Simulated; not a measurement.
Input and output of a self-consistent single point for a (100) slab of HfB2 (cut from a parent of space group no. 191; 9 atoms in the cell) (unnamed code)

Method: PBE, PAW files (plane waves; the unnamed code).

Input:

Unnamed-code input:
```yaml
# HfB2
crystal:
  lattice:
    - [3.14942000, 0.00000000, 0.00000000]
    - [0.00000000, 3.49044000, 0.00000000]
    - [0.00000000, 0.00000000, 21.27328100]
  atoms:
    - { symbol: Hf, position: [0.25000000, 0.00000000, 0.37179000] }
    - { symbol: B, position: [0.75000000, 0.50000000, 0.32905100] }
    - { symbol: B, position: [0.75000000, 0.50000000, 0.41452400] }
    - { symbol: Hf, position: [0.75000000, 0.00000000, 0.50000300] }
    - { symbol: B, position: [0.25000000, 0.50000000, 0.45726400] }
    - { symbol: B, position: [0.25000000, 0.50000000, 0.54273600] }
    - { symbol: Hf, position: [0.25000000, 0.00000000, 0.62821000] }
    - { symbol: B, position: [0.75000000, 0.50000000, 0.58547600] }
    - { symbol: B, position: [0.75000000, 0.50000000, 0.67094900] }
basis:
  ecutwfc: 420.0
kpoints:
  mp_grid: { grid: [10, 9, 1] }
hamiltonian:
  xc: pbe
  pseudopotentials: { paw: { folder: ./paw }, kind: paw }
scf:
  occupations: { method: gaussian, width: 0.1 }
output:
  forces: true
  eigenvalues: true
  stress: true
```

Log, with long lists cut:

```
WARN the atoms were moved onto the symmetric positions of the space group found under crystal.symmetry.tolerance 1.0e-5 (fractional …
WARN dft: RAYON_NUM_THREADS=1 ignored (pool sized by the plan → 1); use --threads N
Pseudopotentials: kind: paw
Pseudopotential: Hf, paw, valence charge 26
Pseudopotential: B, paw, valence charge 3
Crystal: 9 atoms, lattice volume = 233.854 Å³
Basis set: ecut = 420 eV, 4563 PW (Γ), exchange–correlation on 48×48×288 points (8 copies of the dense FFT grid, shifted against one another)
Bands: 58, of which v1, the nominal top of the filled ones, is band 48 counted from 1 (47 counted from 0)
Symmetry: 8 space group operations
Space group: Pmmm (ITA 47), of the structure as read, at distance tolerance 6.2e-5 Å
k-points: 30 of 90
Initial density: superposition of atomic densities (neutral atoms: chi_scale 0, normalization atom)
Initial wavefunctions: pseudopotential atomic-orbital guess
Eigensolver: davidson
Functional: x = pbe(κ = 0.804, μ = 0.2195149727645171), c = pbe(β = 0.06672455060314922)
SCF iter   1: F=—  HF=-48109.680173 eV  |F-HF|=—  |Δ(HF+E_count)|=         —  Δρ=4.96e-2  dr2=1.95e1  ethr=3.10e-3  ⟨swp⟩=8.3  Hψ=8362  notcnv=0  defer=10
all-band conjugate gradients solve this SCF's bands
preconditioner: auto → LDOS
SCF iter   2: F=—  HF=-48106.249036 eV  |F-HF|=—  |Δ(HF+E_count)|=    3.43e0  Δρ=3.42e-2  dr2=6.30e0  ethr=3.10e-3  ⟨swp⟩=4.6  Hψ=4334  notcnv=0  defer=107
SCF iter   3: F=—  HF=-48105.186622 eV  |F-HF|=—  |Δ(HF+E_count)|=    1.06e0  Δρ=8.13e-3  dr2=1.69e-1  ethr=3.10e-3  ⟨swp⟩=3.3  Hψ=3776  notcnv=0  defer=111
SCF iter   4: F=—  HF=-48105.045768 eV  |F-HF|=—  |Δ(HF+E_count)|=   1.41e-1  Δρ=3.47e-3  dr2=2.09e-2  ethr=1.77e-4  ⟨swp⟩=3.0  Hψ=4503  notcnv=0  defer=106
SCF iter   5: F=—  HF=-48105.042862 eV  |F-HF|=—  |Δ(HF+E_count)|=   2.91e-3  Δρ=1.16e-3  dr2=6.03e-3  ethr=2.18e-5  ⟨swp⟩=2.2  Hψ=3099  notcnv=0  defer=106
SCF iter   6: F=—  HF=-48105.042485 eV  |F-HF|=—  |Δ(HF+E_count)|=   3.77e-4  Δρ=3.72e-4  dr2=5.66e-4  ethr=6.28e-6  ⟨swp⟩=2.1  Hψ=2951  notcnv=0  defer=106
SCF iter   7: F=—  HF=-48105.042549 eV  |F-HF|=—  |Δ(HF+E_count)|=   6.36e-5  Δρ=1.45e-4  dr2=8.82e-5  ethr=5.89e-7  ⟨swp⟩=2.4  Hψ=3228  notcnv=0  defer=106
SCF iter   8: F=—  HF=-48105.042666 eV  |F-HF|=—  |Δ(HF+E_count)|=   1.17e-4  Δρ=6.84e-5  dr2=1.34e-5  ethr=9.18e-8  ⟨swp⟩=2.6  Hψ=3504  notcnv=0  defer=106
SCF iter   9: F=—  HF=-48105.042664 eV  |F-HF|=—  |Δ(HF+E_count)|=   2.13e-6  Δρ=1.91e-5  dr2=4.74e-7  ethr=1.39e-8  ⟨swp⟩=2.5  Hψ=3273  notcnv=0  defer=106
SCF iter  10: F=-48105.042666 eV  HF=-48105.042665 eV  |F-HF|=1.09e-7  |Δ(HF+E_count)|=   1.65e-6  Δρ=4.33e-6  dr2=3.25e-8  ethr=1.04e-10  ⟨swp⟩=19.2  Hψ=12277  notcnv=0
SCF 1 converged in 10 iterations: F = -48105.042666 eV  dr2 = 3.25e-8
SCF converged after 10 iterations
Free energy (F): -48105.042666 eV
Harris-Foulkes:  -48105.042665 eV  (|F-HF|=1.09e-7)
Internal energy: -48105.024337 eV  (E = F + TS)
E sigma→0 (E₀):  -48105.033501 eV
Entropy (-TS):   -0.018329 eV (-2.037 meV/atom)
Fermi energy:    3.932915 eV
--- Per-component energies (eV) ---
  E_band       = -1168.202813
  E_kinetic    = 1508.495200
  E_local      = -125370.917557  (includes V_loc(G=0)·N_el)
  E_nonlocal   = 228.439651
  E_hartree    = 61826.318582
  E_xc         = -993.403041
  E_vxc        = -992.507998  (∫ρ·V_xc dr)
  E_paw        = -23561.487057  (= ΣΔE_a)
  E_vpaw       = -194.316507  (= ΣTr[D̂ρ^β])
  E_aug_tail   = 0.000332  (compensation charges beyond the density's cutoff)
  E_ewald      = 38257.529553
  E_smearing   = -0.018329  (= −TS)
  E_closure    = 0.000000  (closes the sum)
  Σ components = -48105.042666   (vs F -48105.042666, Δ=0.00e0)
--- Forces (eV/Å), atoms counted from 1 ---
  atom   1  Hf     0.00000000     0.00000000    -1.78523580
  atom   2  B      0.00000000     0.00000000     1.55951377
  atom   3  B      0.00000000     0.00000000    -0.13598279
  atom   4  Hf     0.00000000     0.00000000     0.00000000
  atom   5  B      0.00000000     0.00000000     0.00079877
  atom   6  B      0.00000000     0.00000000    -0.00079877
  atom   7  Hf     0.00000000     0.00000000     1.78523580
  atom   8  B      0.00000000     0.00000000     0.13598279
  atom   9  B      0.00000000     0.00000000    -1.55951377
  max |Σ_I F_I| component: 2.22e-16 eV/Å
--- Stress (GPa, compression-positive) ---
       -3.753598       0.000000       0.000000
        0.000000      -4.406231       0.000000
        0.000000       0.000000      -0.761741
  P = ⅓ Tr σ = -2.9739 GPa (-29.739 kbar)
  The stress holds the Pulay correction. Without it, at fixed plane waves, as pw.x and ABINIT print it: P = -3.0224 GPa
--- Band table (eV; the first three rows and the last of 30) ---
  k-point 0: bands = ["-57.7199", "-57.7046", "-57.6865", "-26.7321", "-26.4918", "-26.4741", "-26.3493", "-26.3345", "-26.2106", "-26.2092", "-26.1220", "-26.0793", "-8.9932", "-7.8021", "-7.6757", "-7.6724", "-7.6657", "-7.6554", "-7.6532", [...]
  k-point 1: bands = ["-57.7191", "-57.7039", "-57.6857", "-26.7279", "-26.5225", "-26.4705", "-26.3761", "-26.3605", "-26.2082", "-26.2062", "-26.1194", "-26.0770", "-8.8195", "-7.7672", "-7.6752", "-7.6710", "-7.6685", "-7.6575", "-7.6540", [...]
  k-point 2: bands = ["-57.7172", "-57.7020", "-57.6839", "-26.7173", "-26.5976", "-26.4632", "-26.4432", "-26.4255", "-26.2023", "-26.1986", "-26.1129", "-26.0711", "-8.3399", "-7.7151", "-7.6746", "-7.6739", "-7.6677", "-7.6654", "-7.6598", [...]
  k-point 29: bands = ["-57.6758", "-57.6758", "-57.6722", "-26.7244", "-26.6796", "-26.6300", "-26.5847", "-26.4858", "-26.4857", "-26.3929", "-26.3049", "-26.2884", "-7.6893", "-7.6852", "-7.6677", "-7.6657", "-7.6610", "-7.6579", "-7.6571", [...]
```

The run converged in 10 iterations.

The starting cell has typed, rounded lattice constants, without a prior relaxation at this level. The slab is cut from that crystal, and its faces are unrelaxed. Its lattice was rescaled by up to half a per cent. Spin-orbit coupling is off. Spin polarisation is off, though cut faces can carry moments; the slab shows no gap. Forces in this geometry exceed 1 eV/Å.
